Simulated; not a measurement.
The parent structure is MoTe$_{2}$ (space group P6_3/mmc, No. 194; layered, stacked along the Cartesian z axis).

```xyz
6
Lattice="3.4340 0.0000 0.0000 -1.7170 2.9739 0.0000 0.0000 0.0000 13.3294" Properties=species:S:1:pos:R:3 pbc="T T T"
Te     1.7170     0.9913     5.1479
Te     0.0000     1.9826    11.8126
Te     0.0000     1.9826     8.1815
Te     1.7170     0.9913     1.5168
Mo     1.7170     0.9913     9.9971
Mo     0.0000     1.9826     3.3324
```

Cartesian axes are those of the cell as printed.

Computed with PBEsol-D3(BJ) (PAW, scalar-relativistic without spin-orbit coupling).

Before the change:

- Smallest direct gap: 0.79 eV
- Pressure: 0.00 GPa

The change: biaxial strain −2.40 %, plane normal [001], relaxed out of plane (Cartesian); in-plane vectors clamped, the third vector and the atoms free.

### Question
How does this affect the ratio −ε⊥/ε∥, smallest direct gap and pressure?

### Answer
The ratio −ε⊥/ε∥ is 0.50; the smallest direct gap falls by 0.18 eV, from 0.79 eV to 0.61 eV; the pressure (mean of the normal stresses, compression positive) goes from zero to 3.14 GPa.

With Te present, leaving out spin-orbit coupling can change the band edges. Stability against distortions was not tested. A zero or small gap of MoTe2 under biaxial strain −2.40 %, plane normal [001], relaxed out of plane can be the functional's error rather than a property of the material.
